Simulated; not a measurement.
Effect of tensor shear ε_xz = +1.33 % on TiO2

The parent structure is TiO$_{2}$ in the rutile structure (space group P4_2/mnm, No. 136; a = 4.5912 Å, c = 2.9390 Å). Axes: x, y, z lie along a, b, c of the conventional cell.

One thing is altered: a pure shear with ε_xz = ε_zx = 0.0133; the atoms relax in the strained cell.

All numbers come from PBEsol (PAW, no SOC). k-mesh 7×7×11 (Γ-centred); smearing 0.05 eV (Fermi–Dirac).

| quantity | base | changed | shift |
|---|---|---|---|
| space group | P4_2/mnm (No. 136) | P2_1/c (No. 14) | – |
| energy relative to the base (free energy F) | 0 meV/atom | +2.7 meV/atom | +2.7 meV/atom |
| pressure (mean of the normal stresses, compression positive) | 0.0 kbar | 0.5 kbar | +0.5 kbar |
| band gap | 1.87 eV | 1.86 eV | -0.01 eV |
| gap character | direct at Γ | direct at Γ | – |
| electron mass | 0.54 mₑ along c, 1.1 mₑ across (at Γ) | 0.54 mₑ along z, 1.1 mₑ across (at Γ) | – |
| valence-band top at Γ (three highest levels, from the VBM) | 0.00, -0.45, -0.45 eV | 0.00, -0.43, -0.45 eV | – |
| stress (xx, yy, zz, yz, xz, xy; compression positive) | – | (0.06, 0.08, 0.00, 0.00, -3.19, 0.00) GPa | – |

Final structure:

```xyz
6
Lattice="4.5912 0.0000 0.0611 0.0000 4.5912 0.0000 0.0391 0.0000 2.9390" Properties=species:S:1:pos:R:3 pbc="T T T"
Ti     0.0000     0.0000     0.0000
Ti     2.3151     2.2956     1.5001
O      1.3970     1.3986     0.0309
O      3.7121     0.8970     1.5309
O      0.9182     3.6942     1.4692
O      3.1942     3.1926     0.0302
```

Effective masses come from finite differences of ±0.01 Å⁻¹. No phonon test of stability was made. The final runs are not spin-polarised. Labels are those of the standard path for the cell's own space group.
